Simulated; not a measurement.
# Al with two functionals, x(Cu) = 0.333, 3 atoms, Immm

The reference is Al in the fcc (Cu type) structure (space group Fm-3m, No. 225; a = 4.040 Å).

(Cell as relaxed with PBE.)

Levels (PAW, earlier PAW set): PBE (420 eV, no SOC); PBEsol (420 eV, without spin-orbit coupling).

Each level relaxes its own structure.

```json
[
 {"base": "volume per atom", "PBE": "16.48 Å³", "PBEsol": "16.17 Å³"},
 {"base": "lattice parameter a", "PBE": "4.040 Å", "PBEsol": "4.014 Å"},
 {"base": "band gap", "PBE": "zero", "PBEsol": "zero"}
]
```

Modification: a fraction x = 0.333 of the Al sites is given to Cu, ordered in a cell of 3 atoms (starting symmetry Immm) and fully relaxed.

| quantity | PBE | PBEsol |
|---|---|---|
| shortest interatomic distance | 2.689 Å | ___ |
| mixing energy (to 0.01 eV only: unlike meshes or grids) | -0.07 eV/atom | ___ |

Question: Given the PBE results, estimate those of PBEsol.

Answer: 
- shortest interatomic distance, PBEsol: 2.661 Å
- mixing energy (to 0.01 eV only: unlike meshes or grids), PBEsol: -0.06 eV/atom

PBE's shortest interatomic distance lies 0.0275 Å above PBEsol's (1.0 %). Neither level is exact; PBEsol is the comparison here, not a measurement.

These are small ordered cells, not random alloys; other orderings at the same x differ. No phonon test of stability was made. All final runs are without spin polarisation.
